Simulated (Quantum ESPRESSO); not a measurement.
# Quantum ESPRESSO run on Al3Sc (P1, 4 atoms in the cell): self-consistent single point

Level of theory: PBE, GBRV 1.5 ultrasoft (PBE) pseudopotentials (plane waves; Quantum ESPRESSO).

The input file:

```fortran
&CONTROL
 calculation = 'scf',
 outdir = './tmp',
 pseudo_dir = './',
 tprnfor = .true.,
 tstress = .true.,
/
&SYSTEM
 ibrav = 0,
 nat = 4,
 ntyp = 2,
 ecutwfc = 50,
 ecutrho = 400,
 occupations = 'smearing',
 smearing = 'gaussian',
 degauss = 0.0073499,
/
&ELECTRONS
 conv_thr = 1.0d-9,
 mixing_beta = 0.4,
/
ATOMIC_SPECIES
Sc    44.9559  sc_pbe_v1.uspp.F.UPF
Al    26.9815  al_pbe_v1.uspp.F.UPF
ATOMIC_POSITIONS {bohr}
Sc    0.056195353   -0.047626201   -0.051430408
Al    0.030046267    3.767560203    3.943150342
Al    3.794910209    0.113870550    3.761888757
Al    3.866725282    3.914072559    0.094268421
K_POINTS {automatic}
6 6 6  0 0 0
CELL_PARAMETERS {angstrom}
   4.100000000     0.000000000     0.000000000
   0.000000000     4.100000000     0.000000000
   0.000000000     0.000000000     4.100000000
```

Log, with long lists cut:

```
     G-vector sticks info
     --------------------
     sticks:   dense  smooth     PW     G-vecs:    dense   smooth      PW
     Sum        1901     949    293                62741    22143    3743

     bravais-lattice index     =            0
     lattice parameter (alat)  =       7.7479  a.u.
     unit-cell volume          =     465.1020 (a.u.)^3
     number of atoms/cell      =            4
     number of atomic types    =            2
     number of electrons       =        20.00
     number of Kohn-Sham states=           14
     kinetic-energy cutoff     =      50.0000  Ry
     charge density cutoff     =     400.0000  Ry
     scf convergence threshold =      1.0E-09
     mixing beta               =       0.4000
     number of iterations used =            8  plain     mixing
     Exchange-correlation= SLA  PW   PBE  PBE
                           (   1   4   3   4   0   0   0)

     crystal axes: (cart. coord. in units of alat)
               a(1) = (   1.000000   0.000000   0.000000 )
               a(2) = (   0.000000   1.000000   0.000000 )
               a(3) = (   0.000000   0.000000   1.000000 )

     reciprocal axes: (cart. coord. in units 2 pi/alat)
               b(1) = (  1.000000  0.000000  0.000000 )
               b(2) = (  0.000000  1.000000  0.000000 )
               b(3) = (  0.000000  0.000000  1.000000 )

     ./sc_pbe_v1.uspp.F.UPF
     Pseudo is Ultrasoft + core correction, Zval = 11.0
     Using radial grid of  849 points,  6 beta functions with:
     Q(r) pseudized with  6 coefficients,  rinner =    1.200   1.200   1.200
                                                       1.200   1.200

     ./al_pbe_v1.uspp.F.UPF
     Pseudo is Ultrasoft + core correction, Zval =  3.0
     Using radial grid of  893 points,  3 beta functions with:
     Q(r) pseudized with  8 coefficients,  rinner =    0.900   0.900   0.900
                                                       0.900   0.900

     atomic species   valence    mass     pseudopotential
     Sc               11.00    44.95590     Sc( 1.00)
     Al                3.00    26.98150     Al( 1.00)

     No symmetry found

   Cartesian axes

     site n.     atom                  positions (alat units)
         1        Sc     tau(   1) = (   0.0072530  -0.0061470  -0.0066380  )
         2        Al     tau(   2) = (   0.0038780   0.4862700   0.5089330  )
         3        Al     tau(   3) = (   0.4898000   0.0146970   0.4855380  )
         4        Al     tau(   4) = (   0.4990690   0.5051800   0.0121670  )

     number of k points=   112  Gaussian smearing, width (Ry)=  0.0073

     Number of k-points >= 100: set verbosity='high' to print them.

     Dense  grid:    62741 G-vectors     FFT dimensions: (  50,  50,  50)

     Smooth grid:    22143 G-vectors     FFT dimensions: (  36,  36,  36)

     Initial potential from superposition of free atoms

     starting charge      19.9902, renormalised to      20.0000

     Self-consistent Calculation

     iteration #  1     ecut=    50.00 Ry     beta= 0.40
     Davidson diagonalization with overlap
     ethr =  1.00E-02,  avg # of iterations =  2.0

     Threshold (ethr) on eigenvalues was too large:
     Diagonalizing with lowered threshold

     Davidson diagonalization with overlap
     ethr =  2.32E-04,  avg # of iterations =  4.1

     total energy              =    -114.57258897 Ry
     estimated scf accuracy    <       0.04325024 Ry

     iteration #  2     ecut=    50.00 Ry     beta= 0.40
     Davidson diagonalization with overlap
     ethr =  2.16E-04,  avg # of iterations =  3.4

     total energy              =    -114.57590766 Ry
     estimated scf accuracy    <       0.01122390 Ry

     iteration #  3     ecut=    50.00 Ry     beta= 0.40
     Davidson diagonalization with overlap
     ethr =  5.61E-05,  avg # of iterations =  2.2

     total energy              =    -114.57621755 Ry
     estimated scf accuracy    <       0.00255464 Ry

   [... 6 blocks of this kind left out ...]

     iteration # 10     ecut=    50.00 Ry     beta= 0.40
     Davidson diagonalization with overlap
     ethr =  6.06E-10,  avg # of iterations =  2.9

     negative rho (up, down):  1.106E-06 0.000E+00

     total energy              =    -114.57646391 Ry
     estimated scf accuracy    <       0.00000001 Ry

     iteration # 11     ecut=    50.00 Ry     beta= 0.40
     Davidson diagonalization with overlap
     ethr =  5.32E-11,  avg # of iterations =  3.8

     negative rho (up, down):  1.104E-06 0.000E+00

     End of self-consistent calculation

     Number of k-points >= 100: set verbosity='high' to print the bands.

     the Fermi energy is     9.2312 ev

!    total energy              =    -114.57646391 Ry
     estimated scf accuracy    <          2.8E-10 Ry
     smearing contrib. (-TS)   =      -0.00086295 Ry
     internal energy E=F+TS    =    -114.57560096 Ry

     The total energy is F=E-TS. E is the sum of the following terms:
     one-electron contribution =     -43.81029764 Ry
     hartree contribution      =      28.72483694 Ry
     xc contribution           =     -26.37456678 Ry
     ewald contribution        =     -73.11557348 Ry

     convergence has been achieved in  11 iterations

     negative rho (up, down):  1.104E-06 0.000E+00

     Forces acting on atoms (cartesian axes, Ry/au):

     atom    1 type  1   force =    -0.01812770    0.00526576    0.00776273
     atom    2 type  2   force =    -0.00535786    0.01402243   -0.01024088
     atom    3 type  2   force =     0.01660314   -0.01405184    0.01364789
     atom    4 type  2   force =     0.00688243   -0.00523635   -0.01116973

     Total force =     0.040072     Total SCF correction =     0.000006

     negative rho (up, down):  1.104E-06 0.000E+00
          total   stress  (Ry/bohr**3)                   (kbar)     P=        5.53
   0.00003309  -0.00001806   0.00000313            4.87       -2.66        0.46
  -0.00001806   0.00004549  -0.00001678           -2.66        6.69       -2.47
   0.00000313  -0.00001678   0.00003422            0.46       -2.47        5.03

   JOB DONE.
```

The run converged in 11 iterations.

The starting cell has typed, rounded lattice constants, without a prior relaxation at this level. Its atoms were displaced at random from the sites of space group no. 221.

Cost on one core of a shared machine: roughly 2 min.
